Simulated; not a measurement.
**(CdS)2/(CdSe)4 rock salt (001) superlattice on BaO (CdS and CdSe held in this type, which need not be the stable form)**

A (001) superlattice of 2 layers of CdS and 4 of CdSe (both in the rock salt type), in-plane lattice that of BaO; the cell holds Cd6S2Se4 (CdS and CdSe held in this type, which need not be the stable form).

The numbers are results of PBE (plane waves to 420 eV, PAW), not measurements. No spin–orbit coupling; PBE gaps are too small against experiment. Its k-point mesh 8×8×2, Fermi–Dirac width 0.01 eV.

- period = 17.18 Å
- in-plane lattice vector = 3.941 Å
- strain of bulk CdS held on this lattice, in plane and along the normal = +1.43 %, then -1.15 %
- strain of bulk CdSe held on this lattice, in plane and along the normal = -2.85 %, then +2.31 %
- PBE gap of the superlattice over the mesh and listed points off it = closed, bands overlapping by 0.4 eV, a closing that PBE's small gaps can cause

```
CELL_PARAMETERS angstrom
      3.94120     0.00000     0.00000
      0.00000     3.94120     0.00000
      0.00000     0.00000    17.18103
ATOMIC_POSITIONS crystal
  Cd 0.00000 0.00000 0.00155
  S  0.50000 0.50000 0.99971
  Cd 0.50000 0.50000 0.15718
  S  0.00000 0.00000 0.15902
  Cd 0.00000 0.00000 0.32039
  Se 0.50000 0.50000 0.32375
  Cd 0.50000 0.50000 0.49551
  Se 0.00000 0.00000 0.49356
  Cd 0.00000 0.00000 0.66322
  Se 0.50000 0.50000 0.66517
  Cd 0.50000 0.50000 0.83834
  Se 0.00000 0.00000 0.83498
```
